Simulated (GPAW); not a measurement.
**Worked example: self-consistent single point of AlN (F-43m, 2 atoms in the cell) in GPAW**

Method: PBE, GPAW PAW datasets PBE (gpaw-data 1.0.1) (plane waves; GPAW).

This input was run:

```python
from ase import Atoms
from ase.units import GPa
from gpaw import GPAW, PW

atoms = Atoms(['Al', 'N'],
              cell=[[0.000000, 2.183995, 2.183995],
                    [2.183995, 0.000000, 2.183995],
                    [2.183995, 2.183995, 0.000000]],
              scaled_positions=[[0.000000, 0.000000, 0.000000],
                                [0.750000, 0.750000, 0.750000]],
              pbc=True)

calc = GPAW(mode=PW(950),
            xc='PBE',
            kpts=(9, 9, 9),
            occupations={'name': 'fixed-uniform'},
            nbands=-4,
            convergence={'bands': -2},
            symmetry={'symmorphic': False, 'tolerance': 0.0005},
            maxiter=150,
            txt='-')

atoms.calc = calc

energy = atoms.get_potential_energy()
print('Energy (eV):', round(energy, 6))
forces = atoms.get_forces()
print('Forces (eV/Ang):')
print(forces.round(5))
stress = atoms.get_stress()
print('Stress (GPa, Voigt):', (stress / GPa).round(4))
```

Output (repeated stretches shortened):

```
Input parameters:
  convergence: {bands: -2}
  kpts: [9 9 9]
  maxiter: 150
  mode: {ecut: 950.0,
         name: pw}
  nbands: -4
  occupations: {name: fixed-uniform}
  symmetry: {symmorphic: False,
             tolerance: 0.0005}
  xc: PBE

species:
  Al:
    name: Aluminium
    Z: 13.0
    valence: 3
    core: 10
    charge: 0.0
    file: Al.PBE.gz

    # Using partial waves for Al as LCAO basis

  N:
    name: Nitrogen
    Z: 7.0
    valence: 5
    core: 2
    charge: 0.0
    file: N.PBE.gz

    # Using partial waves for N as LCAO basis

Reference energy: -8085.144769  # eV

Spin-paired calculation

Convergence criteria:
 Maximum [total energy] change in last 3 cyles: 0.0005 eV / valence electron
 Maximum integral of absolute [dens]ity change: 0.0001 electrons / valence electron
 Maximum integral of absolute [eigenst]ate change: 4e-08 eV^2 / valence electron
 Maximum number of scf [iter]ations: 150

Symmetries present (total): 24
Symmetries with fractional translations: 0
729 k-points: 9 x 9 x 9 Monkhorst-Pack grid
35 k-points in the irreducible part of the Brillouin zone
       k-points in crystal coordinates                weights
   0:     0.00000000    0.00000000    0.00000000          1/729
   1:     0.11111111    0.11111111    0.00000000          6/729
   2:     0.11111111    0.11111111    0.11111111          8/729
   [... 7 lines left out ...]
          ...
  34:     0.44444444    0.44444444    0.44444444          8/729

Wave functions: Plane wave expansion
  Cutoff energy: 950.000 eV
  Number of coefficients (min, max): 1375, 1411
  Pulay-stress correction: 0.000000 eV/Ang^3 (de/decut=0.000000)

Occupation numbers: # Uniform distribution of occupation numbers

Eigensolver

Densities:
  Coarse grid: 24*24*24 grid
  Fine grid: 48*48*48 grid
  Total Charge: 0.000000

Density mixing:
  Method: separate
  Backend: pulay
  Linear mixing parameter: 0.05
  old densities: 5
  Damping of long wavelength oscillations: 50

Hamiltonian:
  XC and Coulomb potentials evaluated on a 48*48*48 grid
  External potential:
    NoExternalPotential

XC parameters: PBE with 2 nearest neighbor stencil

Number of atoms: 2
Number of atomic orbitals: 8
Number of bands in calculation: 8
Number of valence electrons: 8
Bands to converge: 6

Density initialized from atomic densities
  8 bands from LCAO basis set

Atomic positions and initial magnetic moments

Positions:
   0 Al     0.000000    0.000000    0.000000    ( 0.0000,  0.0000,  0.0000)
   1 N      3.275993    3.275993    3.275993    ( 0.0000,  0.0000,  0.0000)

Unit cell:
           periodic     x           y           z      points  spacing
  1. axis:    yes    0.000000    2.183995    2.183995    24     0.1051
  2. axis:    yes    2.183995    0.000000    2.183995    24     0.1051
  3. axis:    yes    2.183995    2.183995    0.000000    24     0.1051

  Lengths:   3.088635   3.088635   3.088635
  Angles:   60.000000  60.000000  60.000000

Effective grid spacing dv^(1/3) = 0.1147

     iter     time        total  log10-change:
                         energy   eigst   dens
iter:   1 --:--:--   -16.841175   +0.71
iter:   2 --:--:--   -16.308203   -0.01  -0.56
iter:   3 --:--:--   -14.835369   -0.37  -0.61
iter:   4 --:--:--   -14.851682   -1.03  -1.00
iter:   5 --:--:--   -14.815273   -1.68  -1.20
iter:   6 --:--:--   -14.817755   -3.15  -1.91
iter:   7 --:--:--   -14.818189c  -3.97  -2.24
iter:   8 --:--:--   -14.817166c  -3.49  -2.23
iter:   9 --:--:--   -14.817166c  -4.97  -3.34
iter:  10 --:--:--   -14.817166c  -5.88  -3.68
iter:  11 --:--:--   -14.817166c  -6.12  -3.74
iter:  12 --:--:--   -14.817166c  -7.05  -4.79c
iter:  13 --:--:--   -14.817166c  -7.27  -4.95c
iter:  14 --:--:--   -14.817166c  -7.79c -4.98c

Converged after 14 iterations.

Dipole moment: (1.121753, 1.121753, 1.121753) |e|*Ang

Energy contributions relative to reference atoms: (reference = -8085.144769)

Kinetic:        +18.140689
Potential:      -15.749202
External:        +0.000000
XC:             -17.315198
Entropy (-ST):   +0.000000
Local:           +0.106545
SIC:             +0.000000
--------------------------
Free energy:    -14.817166
Extrapolated:   -14.817166

Showing only first 2 kpts
 Kpt  Band  Eigenvalues  Occupancy
  0     2      5.98080    2.00000
  0     3      5.98080    2.00000
  0     4     10.18615    0.00000
  0     5     18.54647    0.00000

  1     2      5.72952    2.00000
  1     3      5.72952    2.00000
  1     4     11.19564    0.00000
  1     5     17.80529    0.00000

Fermi level: 7.72720

Gap: 3.493 eV
Transition (v -> c):
  (s=0, k=0, n=3, [0.00, 0.00, 0.00]) -> (s=0, k=30, n=4, [0.44, 0.44, 0.00])
Direct/indirect transitions are different
Direct gap: 4.205 eV
Transition at: (s=0, k=0, n=3, [0.00, 0.00, 0.00])
Energy (eV): -14.817166

Forces in eV/Ang:
  0 Al    0.00000    0.00000   -0.00000
  1 N     0.00000    0.00000    0.00000

Stress tensor:
    -0.039604     0.000000     0.000000
     0.000000    -0.039604     0.000000
     0.000000     0.000000    -0.039604
Stress (GPa, Voigt): [-6.3453 -6.3453 -6.3453  0.      0.      0.    ]
```

The run converged in 14 iterations. The printed gap is the smallest one on the 9 × 9 × 9 mesh. This mesh misses the zone-boundary point X (0.5, 0.5, 0), where zincblende AlN has its conduction-band minimum, so the gap of the full bands at this level is smaller. GPAW prints stress with tension positive.

At such cutoffs GPAW's stress carries a finite-basis (Pulay) error, which enters relaxed cells too; its log prints stress with tension positive.

The starting cell comes from a database of computed structures (which also holds hypothetical and non-ambient phases and stackings), without a prior relaxation at this level.
